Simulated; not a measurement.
Surface energy of the Cu(100) slab, the mean of its two faces: levels of theory

Consider the surface energy of the Cu(100) slab, the mean of its two faces. Reaction: 4 Cu (fcc) → cell A.

A: a slab of Cu (fcc, Fm-3m) cut along (100), 4 atoms, square cell of 2.57 Å (6.6 Å²), symmetry P4/nmm, 5.3 Å thick under 16 Å of vacuum, in-plane vectors held at the crystal's; planes from bottom to top: Cu × 4; all atoms within 0.5 Å of the crystal's sites, so no reconstruction; spin state with PBE: run without spin.

Method: PAW, neutral cells at 0 K with nuclei at rest, on structures from PBE. The program runs with its PAW set soft_1. Other levels take these structures. The lattices are those relaxed with PBE, so at other levels the solids can be strained, which adds to the spread. Only the levels with D3(BJ) or D4 in their names include a dispersion term.

```json
[
 {"Level": "PBE", "value (J/m²)": "1.50"},
 {"Level": "PBE+D3(BJ)", "value (J/m²)": "2.34"},
 {"Level": "LDA", "value (J/m²)": "___"},
 {"Level": "PBEsol", "value (J/m²)": "1.84"},
 {"Level": "RPBE", "value (J/m²)": "___"},
 {"Level": "r2SCAN+D4", "value (J/m²)": "2.04"}
]
```

Question: Some entries are withheld; supply them.

Answer: 
- LDA, value (J/m²): 1.99
- RPBE, value (J/m²): 1.28

The levels span 1.06 J/m², from RPBE (1.28) to PBE+D3(BJ) (2.34).

Rough cost of one single point on cell A, against PBEsol's on the same shared machine and with each level's own mesh and cutoff: r2SCAN about 2 times.
